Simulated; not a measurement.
A structure of Pt 3C slid on a slip plane off equilibrium:

```yaml
crystal:
  lattice:
    - [2.80865, 0.00000, 0.00000]
    - [-1.40432, 2.43236, 0.00000]
    - [0.00000, 0.32431, 20.63925]
  atoms:
    - { symbol: Pt, position: [0.00000, 0.00000, 0.00000] }
    - { symbol: Pt, position: [0.32593, 0.65185, 0.11111] }
    - { symbol: Pt, position: [0.65185, 0.30371, 0.22222] }
    - { symbol: Pt, position: [0.97778, 0.95556, 0.33333] }
    - { symbol: Pt, position: [0.30370, 0.60741, 0.44444] }
    - { symbol: Pt, position: [0.62963, 0.25926, 0.55556] }
    - { symbol: Pt, position: [0.95556, 0.91111, 0.66667] }
    - { symbol: Pt, position: [0.28148, 0.56296, 0.77778] }
    - { symbol: Pt, position: [0.60741, 0.21482, 0.88889] }
```

These are PBE (plane waves to 420 eV, PAW) values and carry that method's errors. No spin–orbit coupling. Its k-point mesh 27×27×5, Fermi–Dirac width 0.1 eV.

Q: What forces act on the atoms (eV/Å, in the order given)?

A: 
```
atom     Fx      Fy      Fz
----  -----  ------  ------
Pt1   0.000  -0.241   0.155
Pt2   0.000   0.061   0.032
Pt3   0.000  -0.008   0.000
Pt4   0.000  -0.007   0.000
Pt5   0.000   0.000   0.000
Pt6   0.000   0.007   0.000
Pt7   0.000   0.008   0.000
Pt8   0.000  -0.061  -0.032
Pt9   0.000   0.241  -0.155
```
